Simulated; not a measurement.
Model: cubic HfO2(111), 2x2 cell, 3 O-Hf-O trilayers, lowest trilayer fixed; cell 7.2 x 7.2 Å at 60°; three cation sites carry F and three O sites H, as after HF; about 9 Å thick over its heavy atoms, 12 atoms held. Calculation: PBE-D3(BJ) (plane waves to 420 eV, PAW). k mesh 2 x 2 x 1. The slab states were run without spin polarisation. No spin-orbit coupling. Results hold for this slab, coverage and mesh. All energies are electronic energies at 0 K, without vibrations. Relaxed states are local minima reached from one prepared geometry each.

One SiH4 a cell is brought to cubic HfO2(111) with three F and three H. Relaxed result near the molecule:

```
atom     x (Å)   y (Å)   z (Å)
------  ------  ------  ------
O(0)     8.894   1.003   8.040
O(1)     5.535   0.805   8.760
O(2)     7.055  -1.809   8.763
Hf(4)    7.199   0.024   7.586
F(36)   10.533   0.196   9.842
F(37)    9.035   2.835   9.840
F(38)    5.388   3.113  10.096
H(39)    5.375   0.709   9.721
H(40)    6.891  -1.933   9.717
Si(a0)   7.255   0.554  11.844
H(a1)    7.912   0.277  10.532
H(a2)    7.722  -0.451  12.841
H(a3)    7.547   1.943  12.286
H(a4)    5.777   0.382  11.652
```

Task: What is the adsorption energy against the free SiH4 and the slab before, and how much of it is dispersion?

Result: -0.33 eV (negative: bound); the D3 term gives -0.32 eV of it. Its closest contact to the surface is H(a4) to H(39) at 2.00 Å.

The cubic phase is not the stable one at low temperature (that is monoclinic); the slab is cut from it, its cell and bottom layer are held, and the free layers may rumple.
